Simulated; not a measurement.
Surface energy of the (10-10) surface of Y2C in its 1x1 cell (cut with top plane C + 2 Y, bottom plane C + 2 Y), outermost plane spacing 1.04 Å in the ideal cut, worked from total energies, which count from the potentials' own zero.

Computed with PBE (plane waves to 420 eV, PAW).

Slab: 33 atoms, C11Y22, 10.4 Å thick at the start (thin: gaps and levels are the slab's own); k 10x2x1, smearing 0.1 eV, dipole-corrected; all atoms relaxed; symmetry of the start imposed; no spin, no spin-orbit, no U.

```json
[
 {"quantity": "slab, C11Y22", "value": "-87428.1141 eV"},
 {"quantity": "bulk cell, CY2, on the slab's in-plane mesh", "value": "-7949.2095 eV"},
 {"quantity": "area of one face", "value": "66.441 Å²"}
]
```

Q: What surface energy follows, as the mean over the slab's two faces?

A: the slab holds N = 11 bulk cells, so E(slab) − N·E(bulk) = 13.191 eV. Divided by 2A = 132.88 Å² this is 99.3 meV/Å², and with 1 eV/Å² = 16.02 J/m², γ = 1.59 J/m².
